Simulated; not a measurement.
## Cl on the 1x1 (111) surface of fcc Ir, one in a 1x1 cell, started at the site 'top Ir'

Level of theory: PBE (plane waves to 420 eV, PAW).

Set-up: 5 atoms, 6.6 Å thick at the start under the adsorbate (thin: gaps and levels are the slab's own); mesh 12x12x1; 0.1 eV smearing; dipole correction on; 2 atoms held, the rest relaxed; symmetry of the start imposed; no spin, no spin-orbit, no U, no dispersion correction. At the end it is bonded to Ir. In PBE it is, or lies within 0.03 eV of, the lowest of the starts that converged.

```
Quantity                                                                                                                                                           Value
--------------------------------------------------------------------------------------  --------------------------------------------------------------------------------
adsorption energy against ½ Cl2(g)                                                                                                                              -0.43 eV
work function of the top face                                                                                                                                    4.92 eV
change of the work function                                                                                                                                     -0.56 eV
change of the step from the bottom to the top vacuum level, against the clean slab                                                                              -0.64 eV
energy released by relaxation                                                                                                                                    0.19 eV
height of the binding atom over the mean of the host atoms within 0.3 Å of the top one                                                                          226.6 pm
nearest host atom of the binding atom                                                                                                                       Ir at 2.27 Å
largest move of a host atom                                                                                                                                       0.03 Å
caution                                                                                 the clean host was not checked against rearrangement in a larger or rattled cell
cost                                                                                                                                        very roughly 60 core-seconds
```

A negative adsorption energy means that the adsorbate is more stable on the surface than in its reference.
